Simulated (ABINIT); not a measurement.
Input and output of a self-consistent single point for BaF2 (Fm-3m, 3 atoms in the cell) (ABINIT).

Method: PBEsol, norm-conserving pseudopotentials (PseudoDojo nc-sr-04 PBEsol standard) (plane waves; ABINIT).

```yaml
crystal:
  lattice:
    - [0.00000, 3.03660, 3.03660]
    - [3.03660, 0.00000, 3.03660]
    - [3.03660, 3.03660, 0.00000]
  atoms:
    - { symbol: Ba, position: [0.00000, 0.00000, 0.00000] }
    - { symbol: F, position: [0.25000, 0.25000, 0.25000] }
    - { symbol: F, position: [0.75000, 0.75000, 0.75000] }
```

Reference input (self-consistent single point, DFT, PBE, plane waves, norm-conserving pseudopotentials (PseudoDojo nc-sr-05 PBE standard)): pseudos = [Ba.upf, F.upf]; ecut = 42 Ha; occopt = 3; tsmear = 0.05 eV; ngkpt = 8 8 8; nshiftk = 1; shiftk = 0 0 0; potentials = PseudoDojo nc-sr-05 PBE standard; nband = 17; kptopt = 1; nstep = 80; tolvrs = 1e-12. This run's input differs from it in these lines:

```diff
@@ -1,2 +1,2 @@
-# BaF2, PseudoDojo nc-sr-05 PBE standard
+# BaF2, PseudoDojo nc-sr-04 PBEsol standard
 pp_dirpath "./"
```

Its files differ too (potentials: PseudoDojo nc-sr-05 PBE standard → PseudoDojo nc-sr-04 PBEsol standard).

Output (repeated stretches shortened):

```
--- !BeginCycle
solver: {iscf: 7, nstep: 80, nline: 4, wfoptalg: 0, }
tolerances: {tolvrs: 1.00E-12, }
...

     iter   Etot(hartree)      deltaE(h)  residm     vres2
 ETOT  1  -77.213053914737    -7.721E+01 9.530E-02 4.917E+02
 ETOT  2  -77.220789424558    -7.736E-03 1.185E-02 6.032E+02
 ETOT  3  -77.377672383194    -1.569E-01 4.519E-03 1.393E+01
 ETOT  4  -77.380228972512    -2.557E-03 8.998E-04 7.671E-01
 ETOT  5  -77.380309438359    -8.047E-05 6.386E-04 4.145E-02
   [... 4 lines left out ...]
 ETOT 10  -77.380311280568    -1.582E-11 1.613E-04 4.702E-09
 ETOT 11  -77.380311280573    -5.443E-12 1.339E-04 4.274E-10
 ETOT 12  -77.380311280574    -6.111E-13 1.177E-04 1.012E-11
 ETOT 13  -77.380311280570     3.439E-12 1.023E-04 7.996E-13
 At SCF step   13       vres2   =  8.00E-13 < tolvrs=  1.00E-12 =>converged.

 Cartesian components of stress tensor (hartree/bohr^3)
  sigma(1 1)= -6.48373869E-05  sigma(3 2)=  0.00000000E+00
  sigma(2 2)= -6.48373869E-05  sigma(3 1)=  0.00000000E+00
  sigma(3 3)= -6.48373869E-05  sigma(2 1)=  0.00000000E+00

 ----iterations are completed or convergence reached----

 reduced coordinates (array xred) for    3 atoms
       0.000000000000      0.000000000000      0.000000000000
       0.250000000000      0.250000000000      0.250000000000
       0.750000000000      0.750000000000      0.750000000000
 cartesian forces (eV/Angstrom) at end:
    1     -0.00000000000000    -0.00000000000000    -0.00000000000000
    2     -0.00000000000000     0.00000000000000    -0.00000000000000
   [... lines left out ...]
 Fermi (or HOMO) energy (eV) =   5.77753   Average Vxc (eV)=  -9.39873
   [... lines left out ...]
total_energy        : -7.73803112805703E+01
total_energy_eV     : -2.10562535346189E+03
band_energy         : -5.28748820489446E+00
...

-Cartesian components of stress tensor (GPa)         [Pressure=  1.9076E+00 GPa]
- sigma(1 1)= -1.90758146E+00  sigma(3 2)=  0.00000000E+00
- sigma(2 2)= -1.90758146E+00  sigma(3 1)=  0.00000000E+00
- sigma(3 3)= -1.90758146E+00  sigma(2 1)=  0.00000000E+00

 Calculation completed.
```

The run converged in 13 iterations. Against the reference run the pressure goes from 5.34 to 1.91 GPa and the gap on the mesh goes from 7.125 to 6.977 eV.

The starting cell comes from a database of computed structures (which also holds hypothetical and non-ambient phases and stackings), without a prior relaxation at this level. Its lattice was rescaled by a random factor within 2.5 % of one.

Cost on one core of a shared machine: roughly 2 min.
